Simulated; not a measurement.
Data:

```
PbF2
1.0
    4.28560     0.00000     0.00000
    0.00000     4.28560     0.00000
    2.14280    -2.14280     2.97251
Pb F
1 2
Direct
  0.00000   0.00000   0.00000
  0.75000   0.75000   0.50000
  0.25000   0.25000   0.50000
```

No spin polarisation.

All numbers come from Kohn–Sham DFT with the PBE functional, run with PAW and 420 eV plane waves, no spin-orbit coupling. Γ-centred 10×10×10 mesh, Fermi–Dirac width 0.05 eV.

### Question
Predict the band gap, smallest direct gap and pressure.

### Answer
The band gap comes out as 4.35 eV and the smallest direct gap comes out as 4.54 eV. The pressure (mean of the normal stresses, compression positive) is -0.69 GPa.

Spin-orbit coupling, missing from the scalar runs, can matter with Pb. The cells carry an imposed strain or load. No phonon test of stability was made. The cell was made from PbF2 in the fluorite structure (space group Fm-3m, No. 225) by this change: biaxial strain +1.00 %, plane normal [001], relaxed out of plane.
